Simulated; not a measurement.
# YN: uniaxial strain ε_zz = −1.00 %

Consider YN in the rock salt structure (space group Fm-3m, No. 225; a = 4.8198 Å). Axes: x, y, z lie along the cube axes.

One thing is altered: uniaxial strain ε_zz = −1.00 %, all other strain components held at zero; the atoms relax in the strained cell.

Method: LDA (PAW; 420 eV plane waves; without spin-orbit coupling). Settings: 12×12×12 k-points, 0.05 eV Fermi–Dirac smearing.

```tsv
quantity	base	changed	shift
volume per atom	14.00 Å³	13.86 Å³	-0.14 Å³
space group	Fm-3m (No. 225)	I4/mmm (No. 139)	–
shortest interatomic distance	2.410 Å	2.386 Å	-0.024 Å
energy relative to the base (free energy F)	0 meV/atom	+1.7 meV/atom	+1.7 meV/atom
pressure (mean of the normal stresses, compression positive)	0.0 GPa	1.9 GPa	+1.9 GPa
band gap	zero	zero	–
stress (xx, yy, zz, yz, xz, xy; compression positive) (rough)	–	(0.9, 0.9, 4.0, 0.0, 0.0, 0.0) GPa	–
```

The mesh was chosen for an insulator and is coarse for the gapless case. Without a gap, meshes like the base's 12×12×12 leave anisotropic stresses uncertain by several tenths of a GPa, and small strain energies with them. No phonon test of stability was made. All final runs are without spin polarisation. Gaps under 0.05 eV, about the width of the smearing, are given as zero. A zero or small gap of YN can be the functional's error rather than a property of the material.
